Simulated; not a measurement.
Start from Hf in the hcp (Mg type) structure (space group P6_3/mmc, No. 194; a = 3.1979 Å, c = 5.0473 Å).

Structures relaxed with plane-wave PAW DFT at the r2SCAN level (unnamed code 500 eV), no spin-orbit coupling.

Base:

Simulated powder pattern, Co Kα, λ = 1.79026 Å (kinematic, ideal powder, no thermal factors, no anomalous dispersion; the 14 strongest lines at most, above 2 %, up to 2θ = 90°):

| 2θ (°) | I/Imax (%) | hkl |
|---|---|---|
| 37.71 | 24 | (100) |
| 41.55 | 25 | (002) |
| 43.27 | 100 | (101) |
| 57.35 | 15 | (102) |
| 68.09 | 19 | (110) |
| 77.00 | 20 | (103) |
| 80.55 | 3.0 | (200) |
| 83.02 | 23 | (112) |
| 84.18 | 17 | (201) |

Now apply this change: a fraction x = 0.625 of the Hf sites is given to Ti, ordered in a cell of 8 atoms (starting symmetry Amm2) and fully relaxed.

Starting cell:

```
CELL_PARAMETERS angstrom
     -3.03981     0.00000     0.00000
      0.00000    -5.26510     4.79780
      0.00000     5.26510     4.79780
ATOMIC_POSITIONS crystal
  Ti 0.00000 0.20833 0.54167
  Ti 0.50000 0.95833 0.79167
  Hf 0.00000 0.70833 0.04167
  Ti 0.50000 0.45833 0.29167
  Ti 0.50000 0.04167 0.20833
  Hf 0.00000 0.79167 0.45833
  Ti 0.50000 0.54167 0.70833
  Hf 0.00000 0.29167 0.95833
```

After the change:

Simulated powder pattern, Co Kα, λ = 1.79026 Å (kinematic, ideal powder, no thermal factors, no anomalous dispersion; the 14 strongest lines at most, above 2 %, up to 2θ = 90°):

```csv
2θ (°),I/Imax (%),hkl
14.55,23,(011)
19.66,15,(002)
29.34,43,(022)
33.94,17,(100)
39.53,21,(102)
39.94,16,(004)
43.94,35,(040)
45.47,100,(122)
45.83,41,(024)
60.57,13,(142)
72.25,16,(106)
81.88,19,(162)
88.58,19,(146)
89.13,13,(224)
```

The indices refer to each structure's own conventional cell; one index is shown for lines that coincide. The space group is now Amm2 (No. 38).

Each cell is one ordered arrangement of few atoms, which overstates ordering effects compared with a random alloy. No phonon test of stability was made. The final runs are not spin-polarised.
